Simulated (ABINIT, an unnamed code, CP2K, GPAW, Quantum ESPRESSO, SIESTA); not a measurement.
**One structure in several programs: Li2S (Fm-3m, 3 atoms in the cell)**

Relaxation of cell and atoms.

```
Li2S
1.0
    0.00000     2.83517     2.83517
    2.83517     0.00000     2.83517
    2.83517     2.83517     0.00000
Li S
2 1
Direct
  0.75000   0.75000   0.75000
  0.25000   0.25000   0.25000
  0.00000   0.00000   0.00000
```

Shared settings, as the unnamed code writes them: kpoints.mp_grid.grid = 7 7 7; scf.occupations.method = fermi_dirac; scf.occupations.width = 0.02 eV. Potentials and cutoffs stand in the table.

```csv
code,model,final volume (Å³/atom),gap on the mesh (eV),cutoff
CP2K,"PBE, GPW, DZVP-MOLOPT-PBE-GTH basis, GTH-PBE potentials (POTENTIAL_UZH)",15.78,3.861,grid 400 Ry
GPAW,"PBE, GPAW PAW datasets PBE (gpaw-data 1.0.1)",15.66,3.538,550 eV
Quantum ESPRESSO,"PBE, GBRV 1.5 ultrasoft (PBE) pseudopotentials",15.47,3.541,40 Ry
SIESTA,"GGA PBE, numerical atomic orbitals DZP, PseudoDojo PBE standard norm-conserving potentials (rewritten from UPF to PSML)",15.70,3.619,grid 300 Ry
ABINIT,"PBE, PAW (JTH v2.0 PBE PAW)",15.53,3.537,571 eV
unnamed code,"PBE, default PAW files",15.48,3.540,default
```

Gaps are read on the mesh.

The spread over the programs that give each value: final volume within 0.31 Å³/atom; gap on the mesh within 0.324 eV.

CP2K and SIESTA use small atom-centred bases, whose incompleteness enters pressures, forces and empty levels differently from a plane-wave cutoff. The programs treat the finite-basis stress differently while the cell relaxes: the unnamed code adds an estimate of it, ABINIT smooths its cutoff (ecutsm).

The starting cell comes from a database of computed structures (which also holds hypothetical and non-ambient phases and stackings), without a prior relaxation at this level.

Keys are those of the unnamed code.
